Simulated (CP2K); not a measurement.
A user runs CP2K on SiC (P6_3mc, 16 atoms in the cell) and asks whether the run is sound. The aim is a self-consistent single point with DFT PBE, GPW, DZVP-MOLOPT-SR-GTH basis, GTH-PBE potentials (GTH_POTENTIALS).

Cell that was meant: a = 3.0772 Å, b = 3.0772 Å, c = 20.1256 Å, α = 90.00°, β = 90.00°, γ = 120.00°.

Part of the input:

```
        BETA 1.5
      &END MIXING
    &END SCF
    &XC
      &XC_FUNCTIONAL PBE
      &END XC_FUNCTIONAL
    &END XC
```

The program printed (abridged):

```
 GLOBAL| Method name                                                        CP2K
   [... lines left out ...]
                        No outer SCF

 Extrapolation method: initial_guess

 Number of electrons:                                                         64
 Number of occupied orbitals:                                                 32
 Number of molecular orbitals:                                                43

 Number of orbital functions:                                                208
 Number of independent orbital functions:                                    208
 SCF WAVEFUNCTION OPTIMIZATION

  Step     Update method      Time    Convergence         Total energy    Change

 *** WARNING in fm/cp_fm_elpa.F:518 :: Setting real_kernel for ELPA failed ***

     1 NoMix/Diag. 0.20E+00      -     1.54422775       -81.8010192763 -8.18E+01

 *** WARNING in fm/cp_fm_elpa.F:518 :: Setting real_kernel for ELPA failed ***

     2 Broy./Diag. 0.20E+00      -     0.07981666       -64.6765707188  1.71E+01

 *** WARNING in fm/cp_fm_elpa.F:518 :: Setting real_kernel for ELPA failed ***

     3 Broy./Diag. 0.20E+00      -     0.29778799       -70.1097708800 -5.43E+00

   [... lines left out ...]

    15 Broy./Diag. 0.20E+00      -     0.00003094       -74.5250168448  1.71E-04

 *** WARNING in fm/cp_fm_elpa.F:518 :: Setting real_kernel for ELPA failed ***

    16 Broy./Diag. 0.20E+00      -     0.00000385       -74.5250267111 -9.87E-06

 *** WARNING in fm/cp_fm_elpa.F:518 :: Setting real_kernel for ELPA failed ***

    17 Broy./Diag. 0.20E+00      -     0.00000974       -74.5249217268  1.05E-04

 *** WARNING in fm/cp_fm_elpa.F:518 :: Setting real_kernel for ELPA failed ***

    18 Broy./Diag. 0.20E+00      -     0.00000098       -74.5249051423  1.66E-05
  *** SCF run converged in    18 steps ***

  Overlap energy of the core charge distribution:               0.00000001994133
  Self energy of the core charge distribution:               -188.74400283924987
  Core Hamiltonian energy:                                     56.49916652379314
  Hartree energy:                                              82.90638281639951
  Exchange-correlation energy:                                -25.18645166319679

  Total energy:                                               -74.52490514231270

 ENERGY| Total FORCE_EVAL ( QS ) energy [hartree]            -74.524921908357825

 FORCES| Atomic forces [hartree/bohr]
 FORCES|   Atom     x               y               z               |f|
   [... lines left out ...]
 STRESS|                        x                   y                   z
 STRESS|      x        2.52378926002E+05  -1.42391939675E-02  -1.04703496684E-04
 STRESS|      y       -1.42391939675E-02   2.52380814342E+05   4.23354006817E-05
 STRESS|      z       -1.04703496684E-04   4.23354006817E-05   2.69469105687E+05
 STRESS| 1/3 Trace                                             2.58076282010E+05
```

Q: Can these results be used? Check the input.

A: The run is not sound. The fault is a single k-point for a small cell. The zone centre alone samples the bands of a small cell poorly; it suits large supercells. To fix it, use a k-point mesh or a larger supercell. The run converged in 18 iterations without an error; against the sound input the free energy rises by 4.50 eV/atom, the pressure goes from 2.91 to 25.81 GPa, the largest force goes from 0.012 to 2.318 eV/Å and the gap on the mesh goes from 1.838 to 4.782 eV. The full log also holds: “WARNING in fm/cp_fm_elpa.F:518 :: Setting real_kernel for ELPA failed”.

The sound input it was made from differs as follows (other fixes are possible):
```diff
+    &KPOINTS
+      SCHEME MONKHORST-PACK 8 8 1
+      GAMMA_CENTERED T
+    &END KPOINTS
```

With that input, the run converged in 19 iterations: free energy E − TS -2099.9613 eV; top of the valence band (on the code's own zero) 8.08 eV; gap on the k-point mesh 1.84 eV; pressure 2.91 GPa; largest force (vector length) 0.012 eV/Å (DFT PBE, GPW, DZVP-MOLOPT-SR-GTH basis, GTH-PBE potentials (GTH_POTENTIALS)).

On the sound input: the starting cell comes from a database of computed structures (which also holds hypothetical and non-ambient phases and stackings), without a prior relaxation at this level. Values carry the incompleteness of an atom-centred basis.
